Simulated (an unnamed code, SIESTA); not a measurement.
An unnamed-code input for a self-consistent single point of Li3YSb2 (P-3m1, 6 atoms in the cell) (DFT, LDA (PW92), plane waves, PAW files made with PBE):

Unnamed-code input:
```yaml
crystal:
  lattice:
    - [4.531480, 0.000000, 0.000000]
    - [-2.265740, 3.924377, 0.000000]
    - [0.000000, 0.000000, 7.187390]
  atoms:
    - { symbol: Li, position_ang: [-0.000002, 2.616253, 4.679063] }
    - { symbol: Li, position_ang: [2.265742, 1.308124, 2.508327] }
    - { symbol: Li, position_ang: [0.000000, 0.000000, 3.593695] }
    - { symbol: Y, position_ang: [0.000000, 0.000000, 0.000000] }
    - { symbol: Sb, position_ang: [-0.000002, 2.616253, 1.791457] }
    - { symbol: Sb, position_ang: [2.265742, 1.308124, 5.395933] }
kpoints:
  mp_grid: { grid: [6, 6, 3] }
hamiltonian:
  xc: lda
  pseudopotentials: { paw: { folder: ./paw }, kind: paw }
scf:
  occupations: { method: fermi_dirac, width: 0.136 eV }
output:
  forces: true
  eigenvalues: true
  stress: true
```

Problem. Write the same calculation as an input for SIESTA.

Solution. One input that does it (others would too):

```
# files in the folder: Li.psml Y.psml Sb.psml (PseudoDojo LDA standard)
SystemName  Li3YSb2
SystemLabel siesta

NumberOfAtoms                6
NumberOfSpecies              3
%block ChemicalSpeciesLabel
  1 3 Li
  2 39 Y
  3 51 Sb
%endblock ChemicalSpeciesLabel
LatticeConstant              4.531480 Ang
%block LatticeVectors
     1.000000000    0.000000000    0.000000000
    -0.500000000    0.866025449    0.000000000
     0.000000000    0.000000000    1.586102112
%endblock LatticeVectors
AtomicCoordinatesFormat      ScaledCartesian
%block AtomicCoordinatesAndAtomicSpecies
    -0.000000500    0.577350588    1.032568336  1
     0.500000500    0.288674861    0.553533776  1
     0.000000000    0.000000000    0.793051056  1
     0.000000000    0.000000000    0.000000000  2
    -0.000000500    0.577350588    0.395335951  3
     0.500000500    0.288674861    1.190766161  3
%endblock AtomicCoordinatesAndAtomicSpecies

XC.functional                LDA
XC.authors                   PW92
PAO.BasisSize                DZP
PAO.EnergyShift              0.01 Ry
PAO.Polarization.NonPerturbative true
MeshCutoff                   400 Ry
%block kgrid.MonkhorstPack
    6   0   0  0.0
    0   6   0  0.0
    0   0   3  0.0
%endblock kgrid.MonkhorstPack
OccupationFunction           FD
ElectronicTemperature        136.0 meV

MaxSCFIterations             150
SCF.Mixer.Method             Broyden
SCF.Mixer.Weight             0.1
SCF.Mixer.History            8
SCF.DM.Tolerance             1.0E-05
Diag.ParallelOverK           true
WriteForces                  true
Charge.Mulliken              end
```

Basis, cutoffs, solver keys and any potentials are the target program's own. This input uses DFT, LDA PW92, numerical atomic orbitals DZP, PseudoDojo LDA standard norm-conserving potentials (rewritten from UPF to PSML). LDA parametrisations can differ slightly between programs.

The starting cell comes from a database of computed structures (which also holds hypothetical and non-ambient phases and stackings), without a prior relaxation at this level.
